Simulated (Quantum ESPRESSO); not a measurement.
Troubleshooting Quantum ESPRESSO: a failed run on TiN (Fm-3m, 2 atoms in the cell). The aim is a zone-centre phonon calculation with DFT, PBE, plane waves, GBRV 1.5 ultrasoft (PBE) pseudopotentials.

The self-consistent step had converged with these keywords: prefix = run; ecutwfc = 50 Ry; ecutrho = 400 Ry; occupations = smearing; smearing = mp; degauss = 0.0147 Ry; potentials = {Ti: ti_pbe_v1.4.uspp.F.UPF, N: n_pbe_v1.2.uspp.F.UPF}; K_POINTS = automatic 18 18 18 0 0 0; conv_thr = 1e-10 Ry. The next shown step is ph.x.

Input as run:

```fortran
phonons at the zone centre
&inputph
 prefix = 'run'
 outdir = './tmp/'
 tr2_ph = 1.0d-14
 fildyn = 'dyn.G'
 niter_ph = 3
/
0.0 0.0 0.0
```

Output, abridged:

```
     Representation #   1 modes #   1   2   3

     Self-consistent Calculation

      iter #   1   av.it.:   5.7
      thresh= 1.000E-02 alpha_mix =  0.700 |ddv_scf|^2 =  5.616E-07

      iter #   2   av.it.:  10.9
      thresh= 7.494E-05 alpha_mix =  0.700 |ddv_scf|^2 =  9.935E-09

      iter #   3   av.it.:  11.4
      thresh= 9.967E-06 alpha_mix =  0.700 |ddv_scf|^2 =  1.495E-10
     End of self-consistent calculation

     No convergence has been achieved
   JOB DONE.
STOP 1
```

What is wrong, and how is it fixed?

The fault is an iteration limit that is too low. The loop is cut before its threshold is met, so whatever is printed at the end is not self-consistent. To fix it, raise the limit, or leave it to the default. The run ended unconverged in one of its stages.

On the sound input: the starting cell comes from a database of computed structures (which also holds hypothetical and non-ambient phases and stackings), without a prior relaxation at this level. Its lattice was rescaled by a random factor within 2.5 % of one. Spin polarisation is off, which suits TiN, a non-magnetic metal. With a pressure of about 9 GPa the cell is away from its equilibrium volume at this level.
